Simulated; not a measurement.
Starting structure for a constructed model of the (111) surface of fcc Rh, a pseudomorphic layer of Mn in the host's stacking (bottom of the slab: a bare face, its two planes held).

```yaml
crystal:
  lattice:
    - [2.70822, 0.00000, 0.00000]
    - [-1.35411, 2.34539, 0.00000]
    - [0.00000, 0.00000, 30.00000]
  atoms:
    - { symbol: Rh, position: [0.33333, 0.66667, 0.27443] }
    - { symbol: Rh, position: [0.66667, 0.33333, 0.34814] }
    - { symbol: Rh, position: [0.00000, 0.00000, 0.42185] }
    - { symbol: Rh, position: [0.33333, 0.66667, 0.49556] }
    - { symbol: Rh, position: [0.66667, 0.33333, 0.56926] }
    - { symbol: Rh, position: [0.00000, 0.00000, 0.64297] }
    - { symbol: Mn, position: [0.33333, 0.66667, 0.72557] }
```

These are PBE (plane waves to 420 eV, PAW) values and carry that method's errors.

Model: 7-atom slab, 13.5 Å thick at the start with caps and adatoms (thin: gaps and levels are the slab's own), 16x16x1 mesh, Fermi-Dirac 0.1 eV, dipole correction, 2 atoms held, the rest relaxed; start symmetry kept, larger cells not searched; spin-polarised, with the Mn layer ferromagnetic (about 3.5 μB a Mn), the only order within the layer that a 1x1 cell allows, so antiferromagnetic order was not tried; no spin-orbit, no U. Held atoms (counted from 1): 1, 2.

**Question.** Which atoms move most when this structure relaxes, how far, and what energy is gained?

**Answer.** the energy falls by 0.20 eV. In PBE it is, or lies within 0.01 eV a 1x1 cell of, the lowest of the 2 structures of its composition computed so far; subsurface sites and larger cells were not tried. Moves over a fifth of the largest (Å, atoms counted from 1):

```json
[
 {"atom": "Mn7", "Δx": "0.00", "Δy": "0.00", "Δz": "-0.33"}
]
```

Path of the relaxation:

| step | E − E_final (eV) | largest force component (eV/Å) |
|---|---|---|
| 1 | 0.197 | 0.954 |
| 2 | 0.014 | 0.239 |
| 3 | 0.004 | 0.097 |
| 4 | 0.000 | 0.009 |
| 5 | 0.000 | 0.009 |
